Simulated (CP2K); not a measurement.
```
LiI
1.0
    4.27807     0.00000     0.00000
   -4.27807     4.27807     0.00000
    0.00000     0.00000    17.02501
I Li
2 2
Cartesian
  0.00000   0.00000   7.00000
 -2.13903   2.13903  10.02501
  0.00000   0.00000  10.02501
 -2.13903   2.13903   7.00000
```

Computed with CP2K with PBE, GPW, DZVP-MOLOPT-SR-GTH basis, GTH-PBE potentials (GTH_POTENTIALS).

The set-up and first iterations of a CP2K log for the (100) slab of LiI (cut from a parent of space group no. 225; 4 atoms in the cell):

```
 GLOBAL| Method name                                                        CP2K
 GLOBAL| Project name                                                       calc
 GLOBAL| Run type                                                   ENERGY_FORCE

 TOTAL NUMBERS AND MAXIMUM NUMBERS

  Total number of            - Atomic kinds:                                   2
                             - Atoms:                                          4
                             - Shell sets:                                     4
                             - Shells:                                        18
                             - Primitive Cartesian functions:                 20
                             - Cartesian basis functions:                     40
                             - Spherical basis functions:                     38

  Maximum angular momentum of- Orbital basis functions:                        2
   [... lines left out ...]
                        eps_scf:                                        1.00E-06
                        eps_diis:                                       1.00E-01
                        eps_eigval:                                     1.00E-05
                        level_shift [a.u.]:                             0.000000
                        added MOs                                         5    0
                        Mixing method:                            BROYDEN_MIXING
                                                charge density mixing in g-space
                        Smear method:                                FERMI_DIRAC
                        Electronic temperature [K]:                        580.2
                        Electronic temperature [a.u.]:                  1.84E-03
                        Accuracy threshold:                             1.00E-10
                        No outer SCF

 Extrapolation method: initial_guess

 Number of electrons:                                                         20
 Number of occupied orbitals:                                                 10
 Number of molecular orbitals:                                                15

 Number of orbital functions:                                                 38
 Number of independent orbital functions:                                     38
 SCF WAVEFUNCTION OPTIMIZATION

  Step     Update method      Time    Convergence         Total energy    Change
     1 NoMix/Diag. 0.30E+00      -     1.91946999       -38.0073038119 -3.80E+01
     2 Broy./Diag. 0.30E+00      -     0.00872978       -37.7175687104  2.90E-01
     3 Broy./Diag. 0.30E+00      -     0.04541872       -37.7895901724 -7.20E-02
     4 Broy./Diag. 0.30E+00      -     0.00999498       -37.9732326825 -1.84E-01
     5 Broy./Diag. 0.30E+00      -     0.00996800       -38.0370535471 -6.38E-02
     6 Broy./Diag. 0.30E+00      -     0.00170389       -38.0605606185 -2.35E-02
```

How does the run end?

The run converged in 25 iterations. Its thresholds were met; that alone does not show that basis and mesh suffice. It ends on: free energy E − TS -1035.2443 eV; top of the valence band (on the code's own zero) -3.35 eV; gap on the k-point mesh 4.08 eV; pressure averaged over the cell with its vacuum -0.37 GPa; largest force (vector length) 0.302 eV/Å. The log goes on:

```
   [... 15 lines left out ...]
    22 Broy./Diag. 0.30E+00      -     0.00001141       -38.0445082234  5.52E-05
    23 Broy./Diag. 0.30E+00      -     0.00000120       -38.0445043617  3.86E-06
    24 Broy./Diag. 0.30E+00      -     0.00000236       -38.0445173719 -1.30E-05
    25 Broy./Diag. 0.30E+00      -     0.00000094       -38.0445217788 -4.41E-06
  *** SCF run converged in    25 steps ***

  Overlap energy of the core charge distribution:               0.00000000000000
  Self energy of the core charge distribution:                -62.06085419025319
  Core Hamiltonian energy:                                     10.50491220061006
  Hartree energy:                                              21.73456541922616
  Exchange-correlation energy:                                 -8.22314520838818
  Electronic entropic energy:                                  -0.00000000000000
  Fermi energy:                                                -0.02609907016138

  Total energy:                                               -38.04452177880513
  Total energy (extrapolated to T->0):                        -38.04452177880513

 ENERGY| Total FORCE_EVAL ( QS ) energy [hartree]            -38.044526364947110

 FORCES| Atomic forces [hartree/bohr]
 FORCES|   Atom     x               y               z               |f|
   [... lines left out ...]
 FORCES| Total atomic force                                       2.63238911E-06

 STRESS| Analytical stress tensor [bar]
 STRESS|                        x                   y                   z
 STRESS|      x       -4.66943768115E+03  -7.66299822748E+00  -3.56252572357E-10
 STRESS|      y       -7.66299822748E+00  -4.67721075863E+03  -5.50905730496E-10
 STRESS|      z       -3.56252572357E-10  -5.50905730496E-10  -1.77125534890E+03
 STRESS| 1/3 Trace                                            -3.70596792956E+03
```

For comparison: a first run was changed to give this one (KPOINTS/SCHEME: MONKHORST-PACK 4 4 1 → MONKHORST-PACK 11 11 1; GAMMA_CENTERED: T → default), and from it to this one the free energy drops by 3.1 meV/atom, the largest force hardly changes (0.304 to 0.302 eV/Å) and the gap on the mesh goes from 4.115 to 4.082 eV.

The starting cell has typed, rounded lattice constants, without a prior relaxation at this level. The slab is cut from that crystal, and its faces are unrelaxed. Its lattice was rescaled by up to half a per cent. Spin-orbit coupling is off. Spin polarisation is off, though cut faces can carry moments; a gap of a slab can lie between surface states. Values carry the incompleteness of an atom-centred basis.

The run was DFT PBE, GPW, DZVP-MOLOPT-SR-GTH basis, GTH-PBE potentials (GTH_POTENTIALS). Main settings of its input:

```
setting                                  value
----------------------  ----------------------
CUTOFF                                  400 Ry
REL_CUTOFF                               50 Ry
SMEAR/METHOD                       FERMI_DIRAC
ELECTRONIC_TEMPERATURE                580.23 K
KPOINTS/SCHEME          MONKHORST-PACK 11 11 1
XC_FUNCTIONAL                              PBE
I/BASIS_SET                 DZVP-MOLOPT-SR-GTH
I/POTENTIAL                         GTH-PBE-q7
Li/BASIS_SET                DZVP-MOLOPT-SR-GTH
Li/POTENTIAL                        GTH-PBE-q3
METHOD                                     GPW
EPS_DEFAULT                              1e-10
```
